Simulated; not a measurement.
Cost and result by functional for the adsorption energy of H on the 1x1 (111) surface of fcc Ag, one in a 2x2 cell, started at the site 'hollow Ag-Ag-Ag over Ag at depth 4.7 Å', in the program (plane waves, PAW). Single points on the PBE structure, on one kind of machine; costs are rough ratios of the slab run's core time (references not counted) to the cheapest single point. r2SCAN's cost holds its higher cutoff (500 against 420 eV). Differences are taken against r2SCAN for comparison alone: no measured value is at hand, so the table doesn't rank accuracy.

Set-up: 17 atoms, 7.1 Å thick at the start under the adsorbate (thin: gaps and levels are the slab's own); mesh 6x6x1; 0.1 eV smearing; dipole correction on; 8 atoms held, the rest relaxed; held to the start's symmetry, so lower structures may exist; no spin, no spin-orbit, no U, no dispersion correction. At the end it is bonded to 3 Ag. In PBE it is, or lies within 0.03 eV of, the lowest of the starts that converged. These notes are the PBE run's. Adsorption energies are against ½ H2(g). A negative adsorption energy means that the adsorbate is more stable on the surface than in its reference.

```tsv
functional	relative cost	adsorption energy (eV)	less r2SCAN (eV)
RPBE	1	0.41	0.20
r2SCAN	2	0.21	0.00
PBE (the relaxed run's value)	–	0.25	0.04
```

The values span 0.20 eV, while the single points' costs differ by a factor of roughly 2. Differences are of unrounded values.

The program is a quantum-chemistry and plane-wave code.
